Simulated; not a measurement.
Consider SnSe in the GeS type structure (space group Pnma, No. 62; a = 11.493 Å, b = 4.169 Å, c = 4.385 Å; layered, stacked along the Cartesian x axis). Axes: x, y, z lie along a, b, c of the conventional cell.

All numbers come from DFT with PBE-D3(BJ), PAW potentials and a 420 eV plane-wave cutoff, no spin-orbit coupling.

One thing is altered: the symmetric strain tensor [-0.0005 -0.0031 -0.0024; -0.0031 0.0009 -0.0169; -0.0024 -0.0169 0.0058]; the atoms relax in the strained cell.

**Question.** What happens to the stress?

**Answer.** The stress (xx, yy, zz, yz, xz, xy; compression positive) is (-0.08, -0.08, -0.08, 1.39, 0.09, 0.10) GPa.

**Question.** Predict the new largest internal atomic displacement.

**Answer.** The largest internal atomic displacement is 0.063 Å.

**Question.** What happens to the energy relative to the base?

**Answer.** The energy increases by 4.1 meV/atom.

Stability against distortions was not tested. The D3 term's C6 switches between coordination references near this geometry, which can add small steps to energies.
